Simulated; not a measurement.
Surface energy of the (100) surface of rock-salt NbC in its 1x1 cell (cut with top plane C + Nb, bottom plane C + Nb), outermost plane spacing 2.24 Å in the ideal cut, worked from total energies, which count from the potentials' own zero.

Computed with PBE (plane waves to 420 eV, PAW).

Set-up: 12 atoms, C6Nb6, 11.2 Å thick at the start; mesh 12x12x1; 0.1 eV smearing; dipole correction on; all atoms relaxed; start symmetry kept, larger cells not searched; no spin, no spin-orbit, no U.

```json
[
 {"quantity": "slab, C6Nb6", "value": "-28824.1679 eV"},
 {"quantity": "bulk cell, CNb, on the slab's in-plane mesh", "value": "-4804.3137 eV"},
 {"quantity": "area of one face", "value": "10.059 Å²"}
]
```

Question: What surface energy follows, as the mean over the slab's two faces?

Answer: the slab holds N = 6 bulk cells, so E(slab) − N·E(bulk) = 1.715 eV. Divided by 2A = 20.12 Å² this is 85.2 meV/Å², and with 1 eV/Å² = 16.02 J/m², γ = 1.37 J/m².
